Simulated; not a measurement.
Start from TiTe₂ in the CdI2 type structure (space group P-3m1, No. 164; a = 3.619 Å, c = 6.226 Å; layered, stacked along the Cartesian z axis; relaxed with 0.1 eV smearing). Axes: x lies along a and z along c of the hexagonal cell.

Calculations: PBEsol-D3(BJ), no spin-orbit coupling, earlier PAW set.

Base values:

The volume per atom is 23.53 Å³.

One thing is altered: biaxial strain −1.17 %, plane normal [001], relaxed out of plane (Cartesian); in-plane vectors clamped, the third vector and the atoms free.

Task: What does the calculation give for the volume per atom after the change?

Result: The volume per atom shrinks by 0.359 Å³ to 23.18 Å³.

Stability against distortions was not tested. All final runs are without spin polarisation.
